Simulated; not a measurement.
## Si: response to strain

Consider Si in the diamond structure (space group Fd-3m, No. 227).

```
Si
1.0
    0.00000     2.73515     2.73515
    2.73515     0.00000     2.73515
    2.73515     2.73515     0.00000
Si
2
Direct
  0.00000   0.00000   0.00000
  0.25000   0.25000   0.25000
```

Cartesian axes are those of the cell as printed.

Strains are applied to the cell, with all other cell strains held at zero, and any free atomic positions relax.

Method: PBE, no spin-orbit coupling.

```json
[
 {"change": "base", "band gap": "0.61 eV", "gap character": "indirect, Γ → Γ–X (87 % along)", "volume per atom": "20.46 Å³"},
 {"change": "uniaxial strain ε_zz = −3.00 %", "band gap": "0.24 eV", "gap character": "indirect, Γ → Γ–M (87 % along)", "volume per atom": "19.85 Å³"},
 {"change": "uniaxial strain ε_zz = −2.50 %", "band gap": "0.30 eV", "gap character": "indirect, Γ → Γ–M (87 % along)", "volume per atom": "19.95 Å³"},
 {"change": "uniaxial strain ε_zz = −2.00 %", "band gap": "0.37 eV", "gap character": "indirect, Γ → Γ–M (87 % along)", "volume per atom": "20.05 Å³"},
 {"change": "uniaxial strain ε_zz = −1.50 %", "band gap": "…", "gap character": "indirect, Γ → Γ–M (87 % along)", "volume per atom": "20.15 Å³"},
 {"change": "uniaxial strain ε_zz = −1.00 %", "band gap": "0.49 eV", "gap character": "indirect, Γ → Γ–M (87 % along)", "volume per atom": "20.26 Å³"},
 {"change": "uniaxial strain ε_zz = −0.50 %", "band gap": "0.55 eV", "gap character": "indirect, Γ → Γ–M (87 % along)", "volume per atom": "20.36 Å³"},
 {"change": "uniaxial strain ε_zz = +1.00 %", "band gap": "0.58 eV", "gap character": "indirect, Γ → Γ–X (87 % along)", "volume per atom": "20.67 Å³"},
 {"change": "uniaxial strain ε_zz = +1.50 %", "band gap": "0.56 eV", "gap character": "indirect, Γ → Γ–X (87 % along)", "volume per atom": "20.77 Å³"},
 {"change": "uniaxial strain ε_zz = +3.00 %", "band gap": "0.51 eV", "gap character": "indirect, Γ → Γ–X (80 % along)", "volume per atom": "21.08 Å³"}
]
```

Task: What belongs in the blanks?

Result: 
- uniaxial strain ε_zz = −1.50 %, band gap: 0.43 eV

Stability against distortions was not tested. PBE underestimates the gap of Si. k-point labels follow each cell's own Brillouin zone, and positions along a line are those of the nearest sampled k-point.
